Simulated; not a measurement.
AgBr with two functionals, isotropic strain −3.71 %

The reference is AgBr in the rock salt structure (space group Fm-3m, No. 225; a = 5.841 Å).

(Cell as relaxed with PBE.)

Levels (PAW): PBE (420 eV, no spin-orbit coupling); r2SCAN (500 eV, no spin-orbit coupling).

Each level relaxes its own structure.

| base | PBE | r2SCAN |
|---|---|---|
| volume per atom | 24.91 Å³ | 24.20 Å³ |
| lattice parameter a | 5.841 Å | 5.785 Å |
| band gap | 0.69 eV | 1.29 eV |

Now apply this change: an isotropic linear strain of −3.71 %, atoms relaxed at fixed cell.

| quantity | PBE | r2SCAN |
|---|---|---|
| smallest direct gap | 2.83 eV | 3.66 eV |
| electron mass | 0.19 mₑ (at Γ) | 0.21 mₑ (at Γ) |
| band gap | 0.67 eV | 1.32 eV |
| shift of the gap caused by the change | -0.02 eV | +0.03 eV |

PBE's smallest direct gap lies 0.83 eV below r2SCAN's; PBE's band gap lies 0.65 eV below r2SCAN's; PBE's shift of the gap caused by the change lies 0.05 eV below r2SCAN's. Neither level is exact; r2SCAN is the comparison here, not a measurement.

Masses are band curvatures over ±0.01 Å⁻¹ around the edge. No phonon test of stability was made.
